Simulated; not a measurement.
Start from Te (space group P3_121, No. 152; a = 4.6241 Å, c = 5.9034 Å; made of chains).

All numbers come from r2SCAN, without spin-orbit coupling.

One change was made to it. Results:

The lattice parameter a drops by 1.093 bohr, from 8.738 bohr to 7.645 bohr; the band gap changes from 0.55 eV to zero; the c/a ratio goes up by 0.1947, from 1.277 to 1.471.

**Question.** Which change produced these results?
(A) pressure 0.3 GPa
(B) pressure 0.7 GPa
(C) pressure 10 GPa

**Answer.** C, pressure 10 GPa. For comparison, the band gap in the other runs: pressure 0.3 GPa gives 0.47 eV; pressure 0.7 GPa gives 0.40 eV.

The mesh was chosen for an insulator and is coarse for the gapless case. With Te present, leaving out spin-orbit coupling can change the band edges. Load acts through the strain it causes; cell and atoms are relaxed under it. Whether these cells are dynamically stable was not tested. Competing high-pressure phases were not computed. No dispersion term is included, though the crystal is made of layers, chains or molecules, so its spacings can come out too wide. Real tellurium is also metallic at 10 GPa, but it has by then left this trigonal structure for other phases, so the trigonal cell at that pressure is hypothetical.
